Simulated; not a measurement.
Starting structure for a constructed model of the (110) surface of bcc Mo, a cell of two sites (a+b, b-a) surface alloy, Pb on one Mo site of the top plane (bottom of the slab: a bare face, its two planes held).

```yaml
crystal:
  lattice:
    - [1.82490, 2.58080, 0.00000]
    - [-3.64980, 2.58080, 0.00000]
    - [0.00000, 0.00000, 27.50000]
  atoms:
    - { symbol: Mo, position: [0.50000, 0.00000, 0.29725] }
    - { symbol: Mo, position: [0.00000, 0.50000, 0.29725] }
    - { symbol: Mo, position: [0.00000, 0.00000, 0.37853] }
    - { symbol: Mo, position: [0.50000, 0.50000, 0.37853] }
    - { symbol: Mo, position: [0.50000, 0.00000, 0.45980] }
    - { symbol: Mo, position: [0.00000, 0.50000, 0.45980] }
    - { symbol: Mo, position: [0.00000, 0.00000, 0.54107] }
    - { symbol: Mo, position: [0.50000, 0.50000, 0.54107] }
    - { symbol: Mo, position: [0.50000, 0.00000, 0.62235] }
    - { symbol: Mo, position: [0.00000, 0.50000, 0.62235] }
    - { symbol: Pb, position: [0.00000, 0.00000, 0.70275] }
    - { symbol: Mo, position: [0.50000, 0.50000, 0.70275] }
```

Computed with PBE (plane waves to 420 eV, PAW).

Set-up: 12 atoms, 11.2 Å thick at the start with caps and adatoms (thin: gaps and levels are the slab's own); mesh 12x9x1; 0.1 eV smearing; dipole correction on; 4 atoms held, the rest relaxed; start symmetry kept, larger cells not searched; no spin, no spin-orbit, no U. Held atoms (counted from 1): 1, 2, 3, 4.

Which atoms move most when this structure relaxes, how far, and what energy is gained?

the energy falls by 1.01 eV. It is one candidate, not shown to be the stable structure of the face. Moves over a fifth of the largest (Å, atoms counted from 1):

```csv
atom,Δx,Δy,Δz
Pb11,0.00,0.00,0.68
Mo12,0.00,0.00,-0.20
```

Path of the relaxation:

```csv
step,E − E_final (eV),largest force component (eV/Å)
1,1.012,3.456
2,0.357,1.298
3,0.094,0.604
4,0.015,0.181
5,0.002,0.109
6,0.000,0.020
7,0.000,0.019
```
